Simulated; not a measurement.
## (BaSe)6/(NaI)6 rock salt (001) superlattice on BaSe

A (001) superlattice of 6 layers of BaSe and 6 of NaI (both in the rock salt type), in-plane lattice that of BaSe; the cell holds Ba6Se6Na6I6.

Method: PBE (plane waves to 420 eV, PAW). Spin–orbit coupling is left out; PBE gaps are too small against experiment; with elements this heavy it can move edges by tenths of an eV. Its k-point mesh 5×5×1, Fermi–Dirac width 0.01 eV.

| Item | Result |
|---|---|
| period | 39.47 Å |
| in-plane lattice vector | 4.707 Å |
| strain of bulk NaI held on this lattice, in plane and along the normal | +1.95 %, then -1.04 % |
| PBE gap of the superlattice over the mesh and listed points off it | 2.03 eV |
| band offsets | not given, since the middle of a layer isn't like its bulk (the averaged potential bends, or planes rumple or pair) |

```
CELL_PARAMETERS angstrom
      4.70745     0.00000     0.00000
      0.00000     4.70745     0.00000
      0.00000     0.00000    39.46589
ATOMIC_POSITIONS crystal
  Ba 0.00000 0.00000 0.00244
  Se 0.50000 0.50000 0.00092
  Ba 0.50000 0.50000 0.08531
  Se 0.00000 0.00000 0.08574
  Ba 0.00000 0.00000 0.17000
  Se 0.50000 0.50000 0.16987
  Ba 0.50000 0.50000 0.25424
  Se 0.00000 0.00000 0.25436
  Ba 0.00000 0.00000 0.33893
  Se 0.50000 0.50000 0.33850
  Ba 0.50000 0.50000 0.42180
  Se 0.00000 0.00000 0.42332
  Na 0.00000 0.00000 0.50189
  I  0.50000 0.50000 0.50973
  Na 0.50000 0.50000 0.59087
  I  0.00000 0.00000 0.58828
  Na 0.00000 0.00000 0.67039
  I  0.50000 0.50000 0.67164
  Na 0.50000 0.50000 0.75384
  I  0.00000 0.00000 0.75260
  Na 0.00000 0.00000 0.83337
  I  0.50000 0.50000 0.83595
  Na 0.50000 0.50000 0.92235
  I  0.00000 0.00000 0.91450
```
